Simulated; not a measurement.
Band offset of AlAs/GaAs (111) on AlAs by the potential line-up, from a (111) superlattice of 10 double layers of AlAs and 5 of GaAs (both in the zinc blende type), in-plane lattice that of AlAs; the cell holds Al10As15Ga5. Offsets are the edge of GaAs less that of AlAs.

Levels used, each named beside its values: PBE (plane waves to 420 eV, PAW); HSE06 (plane waves to 420 eV, PAW). Geometries and values that name no level are of the first. Values not marked SOC have no spin–orbit coupling; PBE gaps are too small against experiment. Its k-point mesh 9×9×1, Fermi–Dirac width 0.01 eV. HSE06 ran on meshes of its own (6×6×1, 6×6×2); its edges and gaps are taken over the mesh and over extra points off it, mostly where PBE has its edges.

| quantity (eV) | AlAs | GaAs |
|---|---|---|
| valence edge over the bulk's mean potential (HSE06) | 0.608 | 1.228 |
| conduction edge over the same (HSE06) | 2.741 | 2.264 |

In the superlattice the mean electrostatic potential energy in GaAs lies -0.106 eV against that in AlAs (PBE).

Task: Work out the offsets and the type of alignment.

Result: Valence: 1.228 − (0.608) + (-0.106) = +0.514 eV. Conduction: 2.264 − (2.741) + (-0.106) = -0.583 eV. The junction is type I (straddling).
